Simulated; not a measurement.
## How the lattice parameter a of BN (layered rhombohedral BN, R3m, No. 160, 2 atoms in the primitive cell; start mp-13150; a is the in-plane parameter on hexagonal axes) moves with the method

No measured value is used here.

```csv
level (code),value (Å)
PBE,[?]
PBEsol,2.504
r²SCAN,2.501
HSE06,2.495
```

Task: Some entries are withheld; supply them.

Result: 
- PBE, value (Å): 2.512

PBE, PBEsol, r²SCAN, HSE06: the relaxation could not lower the start's symmetry, so the cell can be a saddle point above a distorted one. K meshes differ between the levels. No dispersion correction was added, so the layer spacing, unlike a, varies strongly between the levels. The program's density-functional and Hartree–Fock values are scalar-relativistic unless marked +SOC, with PAW data made under PBE.

A start named mp-… is a Materials Project structure, which need not be a measured phase.
